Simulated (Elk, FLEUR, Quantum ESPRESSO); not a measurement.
# PrS (Fm-3m, 2 atoms in the cell) computed with different codes at matched settings

Self-consistent single point, at a second geometry (lattice scaled by 0.98). First geometry:

```yaml
crystal:
  lattice:
    - [0.00000, 2.90359, 2.90359]
    - [2.90359, 0.00000, 2.90359]
    - [2.90359, 2.90359, 0.00000]
  atoms:
    - { symbol: Pr, position: [0.00000, 0.00000, 0.00000], spin: 2.0 }
    - { symbol: S, position: [0.50000, 0.50000, 0.50000] }
```
(The spins are starting values, not results.)

Shared settings, as Quantum ESPRESSO writes them: occupations = smearing; smearing = gaussian; degauss = 0.0099958 Ry; nspin = 2; K_POINTS = automatic 13 13 13 0 0 0. Potentials and cutoffs stand in the table.

| code | model | size of the net moment (μB/atom) | cutoff |
|---|---|---|---|
| FLEUR | PBEsol, all-electron FLAPW (FLEUR), scalar-relativistic valence | 1.20 | Kmax 4 1/bohr |
| Quantum ESPRESSO | PBEsol, SSSP 1.1.2 efficiency (PBE) pseudopotentials | 1.19 | 50 Ry |
| Elk | PBEsol, all-electron FP-LAPW, Elk's shipped species files, APW+lo basis with extra local orbitals | 1.19 | rgkmax 7.5 |

On FLEUR's run: spin-orbit coupling is off. With one magnetic atom in the cell only a parallel order is possible. With U or open f shells several self-consistent states can exist. The f electrons are in the valence without U or exact exchange, which can misplace them near the Fermi level. Spin-orbit terms, which matter for f shells, are left out.

The spread over the programs that give each value: size of the net moment within 0.01 μB/atom.

FLEUR and Elk treat all electrons, but the usual bases taken here (sphere radii, linearisation, local orbitals, empty states) were not tested for convergence, so the values are no reference for the others.

The starting cell comes from a database of computed structures (which also holds hypothetical and non-ambient phases and stackings), without a prior relaxation at this level. For this run, on top of that: lattice scaled by 0.98.

Left out of this page: unnamed code (with a known weakness of the program).
